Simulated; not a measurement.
# BP, response to strain

The parent structure is BP in the zinc blende structure (space group F-43m, No. 216; a = 4.5483 Å). Axes: x, y, z lie along the cube axes.

Strains are applied to the cell and any free atomic positions relax; under biaxial strain the out-of-plane vector relaxes too.

Levels (PAW, earlier PAW set): PBE (420 eV, no spin-orbit coupling); r2SCAN (500 eV, spin-orbit coupling left out).

The base cell above is that of PBE; each level relaxes its own structures.

Notes on the quantities. pressure: mean of the normal stresses, compression positive.

```tsv
case	pressure, PBE	pressure, r2SCAN
biaxial strain −1.02 %, plane normal [001], relaxed out of plane	2.69 GPa	2.85 GPa
biaxial strain −0.43 %, plane normal [001], relaxed out of plane	1.11 GPa	1.18 GPa
biaxial strain +0.57 %, plane normal [001], relaxed out of plane	-1.42 GPa	-1.51 GPa
biaxial strain +2.36 %, plane normal [001], relaxed out of plane	-5.51 GPa	-5.85 GPa
biaxial strain +2.18 %, plane normal [110], relaxed out of plane	-5.74 GPa	-6.06 GPa
biaxial strain −1.76 %, plane normal [111], relaxed out of plane	5.55 GPa	5.86 GPa
biaxial strain +1.02 %, plane normal [111], relaxed out of plane	-2.86 GPa	-3.02 GPa
biaxial strain +4.10 %, plane normal [111], relaxed out of plane	-10.05 GPa	-10.59 GPa
isotropic strain +3.28 %	-13.01 GPa	-13.64 GPa
uniaxial strain ε_xx = +5.50 %	-7.84 GPa	-8.20 GPa
uniaxial strain ε_zz = +1.29 %	-2.03 GPa	-2.13 GPa
tensor shear ε_yz = −3.66 %	0.64 GPa	0.71 GPa
```

The two levels differ by at most about 0.63 GPa. They put the cases in the same order.

A biaxial case was relaxed in a doubled cell and then solved in the primitive one. Stability against distortions was not tested.
